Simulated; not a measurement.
A set of related cells and their work function (top / bottom face where they differ).

Cell A: a slab of Co (hcp, P6₃/mmc) cut along (0001), 33 atoms, hexagonal cell of 4.99 Å (21.5 Å²), symmetry P3m1 within 0.02 Å, 15.6 Å thick under 16 Å of vacuum, in-plane vectors held at the crystal's; planes from bottom to top: Co4 × 8 | F; added, foreign or displaced atoms, above the top plane: F bound to 3 Co at 2.07 Å; spin state with PBE: parallel moments, net moment 52.6 μB a cell, k-point mesh 8×8×1.
```
CELL_PARAMETERS angstrom
      4.98667     0.00000     0.00000
      2.49334     4.31858     0.00000
      0.00000     0.00000    31.11505
ATOMIC_POSITIONS crystal
  Co 0.83333 0.33334 0.25747
  Co 0.33334 0.33334 0.25747
  Co 0.83333 0.83333 0.25746
  Co 0.33334 0.83333 0.25747
  Co 0.99998 0.99998 0.32045
  Co 0.50004 0.99998 0.32045
  Co 0.99998 0.50004 0.32045
  Co 0.50000 0.50000 0.32045
  Co 0.83333 0.33334 0.38617
  Co 0.33334 0.33334 0.38617
  Co 0.83333 0.83333 0.38618
  Co 0.33334 0.83333 0.38617
  Co 0.00000 0.00000 0.45060
  Co 0.50000 0.00000 0.45060
  Co 0.00000 0.50000 0.45060
  Co 0.50000 0.50000 0.45061
  Co 0.83335 0.33333 0.51576
  Co 0.33333 0.33333 0.51576
  Co 0.83333 0.83333 0.51583
  Co 0.33333 0.83335 0.51576
  Co 0.99975 0.99975 0.58030
  Co 0.50051 0.99975 0.58030
  Co 0.99975 0.50051 0.58030
  Co 0.50000 0.50000 0.58026
  Co 0.83509 0.33246 0.64574
  Co 0.33246 0.33246 0.64574
  Co 0.83333 0.83333 0.64562
  Co 0.33246 0.83509 0.64574
  Co 0.99731 0.99731 0.71001
  Co 0.50539 0.99731 0.71001
  Co 0.99731 0.50539 0.71001
  Co 0.50000 0.50000 0.70663
  F  0.16667 0.16667 0.75726
```

Cell B: a slab of Co (hcp, P6₃/mmc) cut along (0001), 9 atoms, hexagonal cell of 2.49 Å (5.4 Å²), symmetry P3m1 within 0.02 Å, 15.5 Å thick under 16 Å of vacuum, in-plane vectors held at the crystal's; planes from bottom to top: Co × 8 | F; added, foreign or displaced atoms, above the top plane: F bound to 3 Co at 1.99 Å; spin state with PBE: parallel moments, net moment 13.7 μB a cell, k-point mesh 21×21×1.
```xyz
9
Lattice="2.4933 0.0000 0.0000 1.2467 2.1593 0.0000 0.0000 0.0000 31.1151" Properties=species:S:1:pos:R:3 pbc="T T T"
Co     2.4933     1.4395     7.9753
Co     0.0000     0.0000     9.9343
Co     2.4933     1.4395    11.9789
Co     0.0000     0.0000    13.9851
Co     2.4933     1.4395    16.0062
Co     0.0000     0.0000    18.0234
Co     2.4933     1.4395    20.0294
Co     0.0000     0.0000    22.0979
F      1.2467     0.7198    23.4759
```

Computed with an electronic-structure code (plane waves, PAW), the program's default PAW set, cutoff 420 eV. The structures are at rest with PBE, within the held lattices. Neutral cells; Fermi-Dirac smearing of at most 0.10 eV in the solids, energies taken to zero width. Larger cells are relaxed from a start prepared with the learned potential CHGNet, on a coarser mesh till forces fall under 0.03 eV/Å, which some starts already meet. Cells are local rest points, mostly with their start's symmetry. The d electrons get no Hubbard U. No search over spin orders was made beyond those shown. Values are for these cell sizes. A dispersion term ran beside these levels; it doesn't touch the electrons. Vacuum level less Fermi level; the slabs are metallic.

Question: What does PBE give for the work function (top / bottom face where they differ) of each cell (eV)?

Answer: 
```json
[
 {"system": "A", "PBE": "5.49 / 4.97"},
 {"system": "B", "PBE": "7.44 / 4.96"}
]
```

With PBE the top face's value of B exceeds that of A by 1.95 eV.

The program is a first-principles code.
